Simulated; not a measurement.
## Response to strain in TlI

Consider TlI in the CsCl type structure (space group Pm-3m, No. 221; a model cell).

```
TlI
1.0
    4.24525     0.00000     0.00000
    0.00000     4.24525     0.00000
    0.00000     0.00000     4.24525
Tl I
1 1
Cartesian
  0.00000   0.00000   0.00000
  2.12262   2.12262   2.12262
```

Cartesian axes are those of the cell as printed.

Strains are applied to the cell and any free atomic positions relax; under biaxial strain the out-of-plane vector relaxes too; under stress the whole cell relaxes.

The values are results of r2SCAN (plane waves to 500 eV, PAW, no spin-orbit coupling), not measurements.

Notes on the quantities. energy relative to the base: free energy F.

```json
[
 {"change": "base", "shortest interatomic distance": "3.676 Å", "energy relative to the base": "0 meV/atom", "gap character": "indirect, Γ–R (35 % along) → R"},
 {"change": "biaxial strain +1.04 %, plane normal [001], relaxed out of plane", "shortest interatomic distance": "3.694 Å", "energy relative to the base": "+1.1 meV/atom", "gap character": "indirect, k = (0.125, 1/4, 0.125) in the run's primitive reciprocal basis → A"},
 {"change": "biaxial strain −2.70 %, plane normal [110], relaxed out of plane", "shortest interatomic distance": "3.577 Å", "energy relative to the base": "+6.3 meV/atom", "gap character": "indirect, k = (0.125, 3/8, 0.125) in the run's primitive reciprocal basis → T"},
 {"change": "isotropic strain −3.75 %", "shortest interatomic distance": "3.539 Å", "energy relative to the base": "+35 meV/atom", "gap character": "indirect, X → R"},
 {"change": "isotropic strain +1.21 %", "shortest interatomic distance": "3.721 Å", "energy relative to the base": "+3.0 meV/atom", "gap character": "indirect, Γ–R (35 % along) → R"},
 {"change": "isotropic strain +2.16 %", "shortest interatomic distance": "3.756 Å", "energy relative to the base": "+9.3 meV/atom", "gap character": "–"},
 {"change": "uniaxial strain ε_zz = −4.00 %", "shortest interatomic distance": "3.628 Å", "energy relative to the base": "+7.6 meV/atom", "gap character": "indirect, X → A"},
 {"change": "uniaxial strain ε_zz = −0.41 %", "shortest interatomic distance": "3.671 Å", "energy relative to the base": "+0.1 meV/atom", "gap character": "indirect, k = (0.125, 1/4, 0.125) in the run's primitive reciprocal basis → A"},
 {"change": "tensor shear ε_xy = +3.19 %", "shortest interatomic distance": "3.599 Å", "energy relative to the base": "+3.2 meV/atom", "gap character": "indirect, k = (0.125, -1/4, 0.125) in the run's primitive reciprocal basis → T"},
 {"change": "uniaxial stress, 8 GPa compression along z", "shortest interatomic distance": "3.596 Å", "energy relative to the base": "+119 meV/atom", "gap character": "indirect, M → A"}
]
```

Spin-orbit coupling, missing from the scalar runs, can matter with I and Tl. Stability under load was not tested beyond the relaxation. k-point labels follow each cell's own Brillouin zone.

The program is a code for electronic structure.
